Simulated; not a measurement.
An input (PBEsol-D3(BJ)/PAW, without spin-orbit coupling, earlier PAW set):

Input:
```yaml
crystal:
  lattice:
    - [10.6778763697, -0.190423038, 0.1014862036]
    - [-0.0689906508, 3.9275250743, -0.0110701331]
    - [0.038227857, -0.0115094623, 4.1372406493]
  atoms:
    - { symbol: Sn, position: [0.6172562726, 0.75, 0.5924525604] }
    - { symbol: Sn, position: [0.8827437274, 0.25, 0.0924525604] }
    - { symbol: Sn, position: [0.3827437274, 0.25, 0.4075474396] }
    - { symbol: Sn, position: [0.1172562726, 0.75, 0.9075474396] }
    - { symbol: S, position: [0.3551257946, 0.75, 0.9762187853] }
    - { symbol: S, position: [0.1448742054, 0.25, 0.4762187853] }
    - { symbol: S, position: [0.6448742054, 0.25, 0.0237812147] }
    - { symbol: S, position: [0.8551257946, 0.75, 0.5237812147] }
basis: { ecutwfc: 420, ecutrho_ratio: 4, xc_grid: 2, fft_grid_basis: typed }
kpoints: { mp_grid: { grid: [3, 8, 8] } }
hamiltonian:
  xc: pbesol
  dispersion: d3bj
  pseudopotentials: { paw: { folder: ./paw }, kind: paw }
scf: { occupations: { method: fermi_dirac, width: 0.05 }, convergence: { dr2_threshold: 0.0000000008 } }
relax: { f_tol: 0.005, max_steps: 50 }
output: { forces: true, stress: true }
checkpoint: { write: state.ck, write_every: 1000 }
```

Which symmetry and how many k-points will the program report, and about how many plane waves at Γ?

Space group P-1 (ITA 2) with 2 operations, k-points 98 of 192, and 3399 plane waves at Γ.

And the final pressure?

1.41 GPa (compression positive).

The cells carry an imposed strain or load. Stability against distortions was not tested. The cell was made from SnS in the GeS type structure (space group Pnma, No. 62) by this change: strain tensor (xx, yy, zz, yz, xz, xy) = (−2.15, −0.66, +0.65, −0.28, +0.93, −1.75) %.
